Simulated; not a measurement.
# AlN: energy against strain

AlN (zinc blende, F-43m, 10.487 Å³/atom at rest, cube axes along x, y and z) under a strain ε along a cube axis (axis z), the other axes held. PBEsol in a plane-wave DFT program (PAW, default set), 420 eV, 13×13×13 Γ-centred mesh, Fermi-Dirac smearing 0.05 eV; ions are relaxed within the symmetry of each cell.

Here s stands for strain and y for E less E0.

```csv
strain (%),E less E0 (meV/atom)
-3.00,?
-1.50,2.10
-1.00,0.93
-0.50,0.22
0.00,0.00
0.50,0.22
1.00,0.93
1.50,2.09
```

**Question.** Using a parabola, estimate the missing y at s = -3.00 from the other rows, showing the fit.

**Answer.** Least squares gives y = -0.008 - 0.0021·s + 0.9348·s². Residuals (row less fit): 0.002, 0.001, -0.007, 0.008, -0.005, 0.005, -0.002; standard error 0.006 (degrees of freedom: 4). Twice the quadratic coefficient over the volume, 2 × 0.9348 meV × 10⁴ × 0.1602 / 10.487 Å³, is the elastic constant C11 = 286 ± 0.9 GPa. At the withheld row, y = -0.008 - 0.0021 × (-3.0) + 0.9348 × (-3.0)² = 8.412 meV/atom. The calculation gives 8.47 meV/atom, 0.058 meV/atom above the prediction (0.7 % of the range of y in the table). The row lies outside the fitted rows, so this is an extrapolation. From the scatter of the fitted rows alone, a prediction at this place has a standard error of 0.025 meV/atom, so the miss is 2.3 times that.

One order more, fitted to all 13 runs of the series, follows each within 0.01, so the miss is the next term of a smooth law. AlN is here a metastable form; wurtzite is the usual one. Rows are the converged runs of the series near zero and its far end; series whose fitted rows scatter by over a few per cent of the range, as at a crossing or softening among them, aren't shown in this form. Most that stay on the fit to the last digits aren't either.
